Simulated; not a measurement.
Take LiCl in the rock salt structure (space group Fm-3m, No. 225) as the base.

```
LiCl
1.0
    0.00000     2.57519     2.57519
    2.57519     0.00000     2.57519
    2.57519     2.57519     0.00000
Li Cl
1 1
Direct
  0.00000   0.00000   0.00000
  0.50000   0.50000   0.50000
```

Cartesian axes are those of the cell as printed.

The values are results of PBE (PAW, no SOC), not measurements.

Base values:

* **Valley order**: Γ 6.26 eV; L along ⟨111⟩ 6.73 eV

The change: biaxial strain +0.42 %, plane normal [111], relaxed out of plane (Cartesian); in-plane vectors clamped, the third vector and the atoms free.

Question: What happens to the valley order, valence-band top at Γ, out-of-plane strain, energy relative to the base and in-plane stress?

Answer: The valley order (the lowest conduction-band minima on the path, energy above the VBM, named in the base's zone) changes from Γ 6.26 eV; L along ⟨111⟩ 6.73 eV to Γ 6.20 eV; L along [111] 6.67 eV; L along [1-11] 6.71 eV; the valence-band top at Γ (three highest levels, from the VBM) amounts to 0.00, -0.04, -0.04 eV; the out-of-plane strain amounts to -0.21 %; the energy hardly moves; the mean in-plane stress (compression positive) amounts to -0.3 GPa.

The levels and masses belong to the bands next to the band gap. Stability against distortions was not tested.
